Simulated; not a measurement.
Cr on a cation site across 6 hosts. The numbers are results of PBE, PAW (plane waves to 420 eV), not measurements. Charged cells are image-corrected; levels hold to tenths of an eV, spin–orbit coupling is left out, only levels at least 0.1 eV inside the gap count (those within 0.2 eV of an edge may still be shallow), and each defect is the lowest state found from one starting geometry with more than one starting moment. The potential alignment in BP is doubtful, so its levels are less certain.

```csv
host,site at the start,"sites, k-points",gap (eV),localised charge states,levels above the VBM (eV)
wurtzite AlN,the Al site,"96, 2×2×2 shifted",4.03,"+1, 0, −1",(+1/0) 2.21; (0/−1) 3.03
zinc-blende BP,the B site,"64, 2×2×2 shifted",1.25,"+1, 0, −1",(+1/0) 0.51; (0/−1) 0.98
4H silicon carbide,the Si(h) site,"96, 2×2×2 shifted",2.23,"+1, 0, −1",(+1/0) 0.18; (0/−1) 2.06
metastable zinc-blende AlN,the Al site,"64, 2×2×2 shifted",3.31,"+1, 0, −1",(+1/0) 2.36; (0/−1) 2.98
rock-salt MgO,the Mg site,"64, 2×2×2 shifted",4.46,"+2, +1, 0",(+2/+1) 0.34; (+1/0) 3.66
metastable 2H silicon carbide,the Si site,"96, 2×2×2 shifted",2.31,"0, −1",(0/−1) 2.07
```

The lowest level as a share of the gap (this is (+2/+1) in MgO, (0/−1) in 2H silicon carbide and (+1/0) in the others, so the shares don't all compare the same transition): rock-salt MgO: 0.34 / 4.46 = 0.08; 4H silicon carbide: 0.18 / 2.23 = 0.08; zinc-blende BP: 0.51 / 1.25 ≈ 0.4; wurtzite AlN: 2.21 / 4.03 = 0.55; metastable zinc-blende AlN: 2.36 / 3.31 = 0.71; metastable 2H silicon carbide: 2.07 / 2.31 = 0.90.
